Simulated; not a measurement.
The parent structure is RbCl in the rock salt structure (space group Fm-3m, No. 225; a = 6.698 Å). Axes: x, y, z lie along the cube axes.

Method: PBE, no spin-orbit coupling.

Free-standing slabs (2 atom(s) a layer) normal to the z axis with 15 Å of vacuum; in-plane cell held at bulk.

One change was made to it. Results:

The gap character is indirect, M → Γ; the band gap falls by 0.391 eV (4.84 eV → 4.44 eV).

Task: Which of these changes matches the shifts?
A. 7 layers
B. 6 layers
C. 3 layers
D. 1 layer

Result: D, 1 layer. For comparison, the band gap in the other runs: 3 layers gives 4.69 eV; 7 layers gives 4.71 eV; 6 layers gives 4.71 eV.

No phonon test of stability was made. k-point labels follow each cell's own Brillouin zone.
